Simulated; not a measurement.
**Mg2Sn: response to strain**

Base system: Mg₂Sn (space group Fm-3m, No. 225; relaxed with 0.1 eV smearing).

```
Mg2Sn
1.0
    0.00000     3.37356     3.37356
    3.37356     0.00000     3.37356
    3.37356     3.37356     0.00000
Mg Sn
2 1
Direct
  0.25000   0.25000   0.25000
  0.75000   0.75000   0.75000
  0.00000   0.00000   0.00000
```

Cartesian axes are those of the cell as printed.

Strains are applied to the cell and any free atomic positions relax; under biaxial strain the out-of-plane vector relaxes too.

Computed with an electronic-structure code, PBEsol, PAW, cutoff 420 eV, scalar-relativistic without spin-orbit coupling.

Candidates:
(a) biaxial strain −1.67 %, plane normal [111], relaxed out of plane
(b) biaxial strain +2.08 %, plane normal [111], relaxed out of plane
(c) biaxial strain −2.50 %, plane normal [111], relaxed out of plane

Notes on the quantities. in-plane stress: mean in-plane stress (compression positive).

Task: Order them by in-plane stress, highest first.

Result: (c) biaxial strain −2.50 %, plane normal [111], relaxed out of plane (+2.6 GPa), (a) biaxial strain −1.67 %, plane normal [111], relaxed out of plane (+1.7 GPa), (b) biaxial strain +2.08 %, plane normal [111], relaxed out of plane (-1.8 GPa)

Whether these cells are dynamically stable was not tested.
